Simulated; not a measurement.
## TiC: uniaxial strain ε_xx = −0.92 %

The reference is TiC in the rock salt structure (space group Fm-3m, No. 225; a = 4.2934 Å; relaxed with 0.1 eV smearing). Axes: x, y, z lie along the cube axes.

Modification: the cell is compressed by 0.92 % along x with no lateral relaxation, atoms relaxed at fixed cell.

All numbers come from PBEsol, PAW, 420 eV (spin-orbit coupling left out). k-mesh 23×23×23 (Γ-centred); smearing 0.1 eV (Fermi–Dirac).

The space group becomes I4/mmm (No. 139) (base: Fm-3m (No. 225)) and the shortest interatomic distance decreases by 0.020 Å, from 2.147 Å to 2.127 Å. The energy rises by 1.5 meV/atom and the pressure goes from zero to 2.6 GPa. The band gap stays zero and the stress (xx, yy, zz, yz, xz, xy; compression positive) is (5.4, 1.2, 1.2, 0.0, 0.0, 0.0) GPa.

Final structure:

```
CELL_PARAMETERS angstrom
      0.00000     2.14668     2.14668
      2.12693     0.00000     2.14668
      2.12693     2.14668     0.00000
ATOMIC_POSITIONS crystal
  C  0.00000 0.00000 0.00000
  Ti 0.50000 0.50000 0.50000
```

Each relaxation kept the symmetry of its starting cell; stability was not tested. Run without spin polarisation: TiC.
